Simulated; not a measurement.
# Ta(As,P) alloys, NbAs type start, 16-atom cells

Cells and atoms relaxed. Order is of the mixed sites (0 random, negative unlike neighbours favoured); row 4 is an ordered arrangement, row 5 a clustered one, and the others are quasi-random. Sheared cells and those that changed their type are left out. Enthalpies are against TaAs and TaP in the NbAs type, in which both crystallise.

Computed with PBE (plane waves to 420 eV, PAW). Spin–orbit coupling is left out; the runs are not spin-polarised.

```tsv
site fractions	space group	order in the first shell	volume (Å³/atom)	mixing enthalpy (meV a site of the first mixed sublattice)
(1) As 0.125, P 0.875	P1	-0.14	16.09	9
(2) As 0.250, P 0.750	Cm	0.00	16.31	11
(3) As 0.500, P 0.500	P1	0.00	16.73	14
(4) As 0.500, P 0.500	Pc	-0.50	16.73	39
(5) As 0.500, P 0.500	Cm	+0.25	16.72	1
(6) As 0.750, P 0.250	Cm	0.00	17.16	7
(7) As 0.875, P 0.125	P1	-0.14	17.37	7
```
